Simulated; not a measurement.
The parent structure is HfO₂ in the fluorite structure (space group Fm-3m, No. 225; a = 5.059 Å).

The values are results of an electronic-structure code, r2SCAN, PAW, cutoff 500 eV, no spin-orbit coupling, earlier PAW set, not measurements.

One change was made to it. Results:

| quantity | base | after |
|---|---|---|
| lattice parameter a | 9.560 bohr | 9.482 bohr |
| electron mass across k (at X) | 0.75 mₑ | 0.75 mₑ |
| width of the top valence band | 1.90 eV | 1.93 eV |

Task: Name the change that was made.
A) pressure 50 GPa
B) pressure 15 GPa
C) pressure 3 GPa
D) pressure 7 GPa
E) pressure −1 GPa

Result: D, pressure 7 GPa. For comparison, the electron mass across k (at X) in the other runs: pressure −1 GPa gives 0.76 mₑ; pressure 50 GPa gives 0.70 mₑ; pressure 3 GPa gives 0.75 mₑ; pressure 15 GPa gives 0.74 mₑ.

With Hf present, leaving out spin-orbit coupling can change the band edges. The levels and masses belong to the bands next to the band gap. Load acts through the strain it causes; cell and atoms are relaxed under it. Masses are band curvatures over ±0.01 Å⁻¹ around the edge. Across k means at right angles to the line from Γ to the band edge. Whether these cells are dynamically stable was not tested. No other phases were tried under pressure. This is not the structure that HfO2 has at room temperature and ambient pressure.
